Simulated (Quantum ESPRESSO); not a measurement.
**Several settings converged on PbTe (I4mm, 2 atoms in the cell)**

```xyz
2
Lattice="0.0000 3.2203 3.2203 3.2203 0.0000 3.2203 3.2203 3.2203 0.0000" Properties=species:S:1:pos:R:3 pbc="T T T"
Te     3.2203     3.2203     3.2703
Pb     0.0000     0.0000     0.0000
```

Base method: PBE, PSlibrary ultrasoft (PBE) pseudopotentials (plane waves; Quantum ESPRESSO).

Base settings: ecutwfc = 55 Ry; ecutrho = 330 Ry; occupations = smearing; smearing = fd; degauss = 0.0036749 Ry; potentials = {Te: Te.pbe-n-rrkjus_psl.1.0.0.UPF, Pb: Pb.pbe-dn-rrkjus_psl.1.0.0.UPF}; K_POINTS = automatic 3 3 3 0 0 0; conv_thr = 1e-10 Ry.

The count of work is k-points × plane waves × bands × iterations; it is no time. Core times come from one kind of shared machine, to one figure; runs under 30 s give none.

**The cutoff for other potential files**

Level: DFT, PBE, plane waves, PSlibrary PAW (PBE, semicore) pseudopotentials.

In this ladder: pseudopotentials = {Te: Te.pbe-dn-kjpaw_psl.1.0.0.UPF, Pb: Pb.pbe-dn-kjpaw_psl.1.0.0.UPF}. Moved along: ecutrho.

The second cell is the first with its lattice scaled by 0.98.

The Γ-centred 3 3 3 mesh misses the L point, where rock-salt PbTe has its band edges. The gap on the mesh is therefore far above the true PBE gap, and serves only to show the effect of the cutoff.

The mesh stays at the base's, so the ladder's end is converged at best in this setting alone.

Only quantities that move along the ladder and can be compared are tabulated.

```tsv
ecutwfc	free energy less the last step's (meV/atom)	energy of the compressed cell less the first (meV/atom)	pressure (GPa)	gap on the mesh (eV)	count of work / last	core time / last (rough)
43 Ry	192.15	63.11	-0.39	1.872	0.089	–
52 Ry	138.65	56.32	2.09	1.860	0.20	0.2
66 Ry	34.84	53.58	1.70	1.854	0.24	0.2
81 Ry	14.69	53.41	2.66	1.854	0.38	0.4
95 Ry	9.26	53.29	2.47	1.854	0.36	0.4
114 Ry	2.64	53.27	2.64	1.854	0.51	0.5
142 Ry	1.23	53.27	2.62	1.853	0.71	0.8
190 Ry	0.00	53.25	2.65	1.853	1.0	1
```

Coarsest ecutwfc that holds the gap on the mesh within 0.01 eV of the last step, with all finer ones: 52 Ry, at 0.20 of the last step's count of work and about 0.2 of the last step's time; the step before is off by 0.019 eV.

State of the free energy at the end of the ladder: still drifting one way, by 2.6 meV/atom over the last two steps, so the last step is no safe reference.

Coarsest ecutwfc that holds the pressure within 0.2 GPa of the last step, with all finer ones: 81 Ry, at 0.38 of the last step's count of work and about 0.4 of the last step's time; the step before is off by 0.94 GPa.

At the lowest cutoff the pressure lies 3.0 GPa under the last step's, the usual sign of Pulay stress in an incomplete plane-wave basis.

**The density cutoff**

The mesh stays at the base's, so the ladder's end is converged at best in this setting alone.

Only quantities that move along the ladder and can be compared are tabulated.

```tsv
ecutrho	free energy less the last step's (meV/atom)	pressure (GPa)
110 Ry	-1.28	2.19
165 Ry	-0.01	2.08
220 Ry	0.00	2.08
275 Ry	0.00	2.08
330 Ry	0.00	2.08
440 Ry	0.00	2.08
550 Ry	0.00	2.08
660 Ry	0.00	2.08
880 Ry	0.00	2.08
```

Coarsest ecutrho that holds the pressure within 0.1 GPa of the last step, with all finer ones: 165 Ry; the step before is off by 0.11 GPa.

Coarsest ecutrho that holds the free energy within 1 meV/atom of the last step, with all finer ones: 165 Ry; the step before is off by 1.3 meV/atom.

On the base run: the starting cell has typed, rounded lattice constants, without a prior relaxation at this level. Its lattice was rescaled by up to half a per cent. One atom was moved a little off its site on purpose. Spin-orbit coupling is off.
